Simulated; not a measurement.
Starting structure for Cl on the 1x1 (111) surface of fcc Al, one in a 1x1 cell, started at the site 'hollow Al-Al-Al over Al at depth 2.3 Å'.

```xyz
5
Lattice="2.8581 0.0000 0.0000 -1.4290 2.4752 0.0000 0.0000 0.0000 26.5000" Properties=species:S:1:pos:R:3 pbc="T T T"
Al     0.0000     1.6501     9.7631
Al     1.4290     0.8251    12.1036
Al     0.0000     0.0000    14.3964
Al     0.0000     1.6501    16.7369
Cl     0.0000     0.0000    18.3169
```

Computed with PBE (plane waves to 420 eV, PAW).

Slab: 5 atoms, 7.0 Å thick at the start under the adsorbate (thin: gaps and levels are the slab's own); k 12x12x1, smearing 0.1 eV, dipole-corrected; 2 atoms held, the rest relaxed; symmetry of the start imposed; no spin, no spin-orbit, no U, no dispersion correction. Held atoms (counted from 1): 1, 2.

Which atoms move most when this structure relaxes, how far, and what energy is gained?

the energy falls by 0.21 eV. At the end it is bonded to 3 Al. In PBE this state lies 0.05 eV over the lowest of the starts that converged ('hollow Al-Al-Al over Al at depth 4.6 Å'). Moves over a fifth of the largest (Å, atoms counted from 1):

| atom | Δx | Δy | Δz |
|---|---|---|---|
| Cl5 | 0.00 | 0.00 | 0.24 |
| Al4 | 0.00 | 0.00 | 0.05 |

Path of the relaxation:

```tsv
step	E − E_final (eV)	largest force component (eV/Å)
1	0.209	2.327
2	0.038	0.933
3	0.000	0.045
4	0.000	0.043
5	0.000	0.002
```
